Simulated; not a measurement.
Perfect supercell of monolayer SiC. These are r2SCAN on PBE geometries, PAW (plane waves to 500 eV) values and carry that method's errors.

The input as run:

Input:
```yaml
crystal:
  lattice:
    - [3.09662853614, 0.0, 0.0]
    - [-1.54831426807, 2.68175897838, 0.0]
    - [0.0, 0.0, 20.0]
  atoms:
    - { symbol: Si, position: [0.3333333, 0.6666667, 0.5] }
    - { symbol: C, position: [0.6666667, 0.3333333, 0.5] }
  supercell: [5, 5, 1]
basis:
  ecutwfc: 500
  ecutrho_ratio: 4
  xc_grid: 2
kpoints:
  mp_grid: { grid: [2, 2, 1] }
hamiltonian:
  xc: r2scan
  dispersion: none
  pseudopotentials: { kind: paw }
scf:
  n_extra_bands: 10
  occupations: { method: fermi_dirac, width: 0.01 }
checkpoint:
  write: host.twin.run
  write_every: 1000
output:
  forces: true
  eigenvalues: true
  eigenstates:
    kpoints:
      - [0.0, 0.0, 0.0]
    e_range: [-3.5, 3.5]
    localisation: true
```

Log, shortened and rounded:

```
WARN dft: RAYON_NUM_THREADS=8 ignored (pool sized by the plan → 8); use --threads N
Pseudopotentials: kind: paw
Pseudopotential: Si, paw, valence charge 4
Pseudopotential: C, paw, valence charge 4
Functional definition: r2SCAN
Crystal: 50 atoms, lattice volume = 4152.206 Å³
Basis set: ecut = 500 eV, 105349 PW (Γ), exchange–correlation on 240×240×300 points (8 copies of the dense FFT grid, shifted against one another)
Bands: 110, of which v1, the nominal top of the filled ones, is band 100 counted from 1 (99 counted from 0)
Symmetry: 300 space group operations
Space group: P-6m2 (ITA 187), of the structure as read, at distance tolerance 1.6e-4 Å
k-points: 2 of 4
PAW frozen core: Si, regenerated for the run's functional
PAW frozen core: C, regenerated for the run's functional
Initial density: superposition of atomic densities (neutral atoms: chi_scale 0, normalization atom), corrected by the library's trained network
Initial wavefunctions: pseudopotential atomic-orbital guess
Eigensolver: davidson
Functional: x = r2scan, c = r2scan; τ floored in thin density (d = 2e-4 eV/Å³)
SCF iter   1: F=—  HF=-22254.303099 eV  |F-HF|=—  |Δ(HF+E_count)|=         —  Δρ=2.58e-3  dr2=2.74e-1  dr2_τ=4.66e0  ethr=1.77e-3  ⟨swp⟩=12.0  Hψ=1347  notcnv=0
all-band conjugate gradients solve this SCF's bands
preconditioner: auto → Resta (q_TF=auto, 1.646 Å⁻¹)
SCF iter   2: F=—  HF=-22255.127977 eV  |F-HF|=—  |Δ(HF+E_count)|=   8.25e-1  Δρ=1.72e-3  dr2=5.67e-2  dr2_τ=3.91e-3  ethr=1.37e-4  ⟨swp⟩=2.0  Hψ=481  notcnv=0  defer=7
SCF iter   3: F=—  HF=-22255.140541 eV  |F-HF|=—  |Δ(HF+E_count)|=   1.26e-2  Δρ=5.47e-4  dr2=8.48e-3  dr2_τ=1.23e-3  ethr=2.84e-5  ⟨swp⟩=2.5  Hψ=374  notcnv=0  defer=7
SCF iter   4: F=—  HF=-22255.144200 eV  |F-HF|=—  |Δ(HF+E_count)|=   3.66e-3  Δρ=6.07e-5  dr2=1.26e-4  dr2_τ=6.42e-6  ethr=4.24e-6  ⟨swp⟩=2.0  Hψ=426  notcnv=0  defer=7
SCF iter   5: F=—  HF=-22255.144427 eV  |F-HF|=—  |Δ(HF+E_count)|=   2.27e-4  Δρ=1.89e-5  dr2=1.38e-5  dr2_τ=2.93e-7  ethr=6.32e-8  ⟨swp⟩=2.0  Hψ=374  notcnv=0  defer=7
SCF iter   6: F=—  HF=-22255.143746 eV  |F-HF|=—  |Δ(HF+E_count)|=   6.81e-4  Δρ=2.03e-6  dr2=2.41e-7  dr2_τ=4.26e-9  ethr=6.92e-9  ⟨swp⟩=2.0  Hψ=413  notcnv=0  defer=7
SCF iter   7: F=-22255.143747 eV  HF=-22255.143747 eV  |F-HF|=2.01e-8  |Δ(HF+E_count)|=   6.33e-7  Δρ=7.31e-7  dr2=1.58e-8  dr2_τ=4.06e-10  ethr=5.00e-11  ⟨swp⟩=14.5  Hψ=1049  notcnv=0
SCF 1 converged in 7 iterations: F = -22255.143747 eV  dr2 = 1.58e-8
NSCF: frozen V_eff on 1 k-points
SCF converged after 7 iterations
Free energy (F): -22255.143747 eV
Harris-Foulkes:  -22255.143747 eV  (|F-HF|=2.01e-8)
Internal energy: -22255.143747 eV  (E = F + TS)
E sigma→0 (E₀):  -22255.143747 eV
Fermi energy:    -2.028268 eV
--- Per-component energies (eV) ---
  E_band       = -1851.548673
  E_kinetic    = 3284.953224
  E_local      = -50922.824300  (includes V_loc(G=0)·N_el)
  E_nonlocal   = 1278.377379
  E_hartree    = 23740.679520
  E_xc         = -2475.345204
  E_vxc        = -2893.568640  (∫ρ·V_xc dr)
  E_paw        = -15505.757222  (= ΣΔE_a)
  E_vpaw       = -225.655261  (= ΣTr[D̂ρ^β])
  E_aug_tail   = 0.000230  (compensation charges beyond the density's cutoff)
  E_vtau       = 145.823784  (kinetic-family band-sum trace: ∫τ·v_τ [+ j·A + Jᵃ·Aᵃ] dr)
  E_ewald      = 18347.302793
  E_core_change = -2.530168  (= ΣΔE_core)
  E_smearing   = -0.000000  (= −TS)
  E_closure    = -0.000000  (closes the sum)
  Σ components = -22255.143747   (vs F -22255.143747, Δ=0.00e0)
  [band-id]    e_kinetic+e_local+e_nonlocal+2·e_hartree+e_vxc+e_vpaw+e_augmentation_tail+e_vtau = -1851.534545   (vs E_band -1851.548673, Δ=1.41e-2)
--- Band table (eV) ---
  k-point 0: bands = [bands 89 to 110 of 110] ["-4.7113", "-4.7113", "-4.7113", "-4.7113", "-4.7113", "-4.7113", "-3.7003", "-3.7003", "-3.7003", "-3.7003", "-3.7003", "-3.7003", "-0.4324", "-0.4324", "-0.4324", "-0.4324", "-0.4324", "-0.4324", "0.0790", "0.3433", "0.3433", "0.3433"]
  k-point 1: bands = [bands 89 to 110 of 110] ["-4.9608", "-4.2747", "-4.2747", "-4.2747", "-4.2747", "-4.1672", "-4.1672", "-4.1672", "-4.1672", "-4.0932", "-3.5286", "-3.5286", "-0.5348", "-0.3814", "-0.3814", "-0.2508", "-0.2508", "-0.2508", "-0.2508", "0.2748", "0.2748", "0.2748"]
```
